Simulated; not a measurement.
An input (PBE (PAW; 420 eV plane waves; scalar-relativistic without spin-orbit coupling)):

Input:
```yaml
crystal:
  lattice:
    - [-3.1828674623, 5.563458023, 2.796352563]
    - [3.1828674623, -5.563458023, 2.796352563]
    - [3.1828674623, 5.563458023, -2.796352563]
  atoms:
    - { symbol: S, position: [0.8963974482, 0.8184815995, 0.7148790477] }
    - { symbol: S, position: [0.3963974482, 0.6815184005, 0.0779158487] }
    - { symbol: S, position: [0.6036025518, 0.3184815995, 0.9220841513] }
    - { symbol: S, position: [0.1036025518, 0.1815184005, 0.2851209523] }
    - { symbol: Si, position: [0.75, 0.75, 0] }
    - { symbol: Si, position: [0.25, 0.25, 0] }
basis: { ecutwfc: 420, ecutrho_ratio: 4, xc_grid: 2, fft_grid_basis: typed }
kpoints: { mp_grid: { grid: [8, 8, 8] } }
hamiltonian:
  xc: pbe
  dispersion: none
  pseudopotentials: { kind: paw }
scf: { occupations: { method: fermi_dirac, width: 0.05 } }
relax: { f_tol: 0.005, max_steps: 50, cell: { stress_tol: 0.01, sigma_target: [0, 0, 8, 0, 0, 0] } }
output: { forces: true, stress: true }
checkpoint: { write: state.ck, write_every: 1000 }
```

Q: Which symmetry and how many k-points will the program report, and about how many plane waves at Γ?

A: Space group Ibam (ITA 72) with 8 operations, k-points 95 of 512, and 3893 plane waves at Γ.

Q: And the volume of the relaxed cell?

A: 187.6 Å³, down from 198.1 Å³ at the start.

Load acts through the strain it causes; cell and atoms are relaxed under it. sigma_target is in GPa, compression positive, in the order xx, yy, zz, yz, xz, xy. Beyond what the load breaks, stability against distortions was not tested. The cell was made from SiS$_{2}$ (space group Ibam, No. 72; made of chains) by this change: uniaxial stress, 8 GPa compression along z. No dispersion term is included, though the crystal is made of layers, chains or molecules, so its spacings can come out too wide.
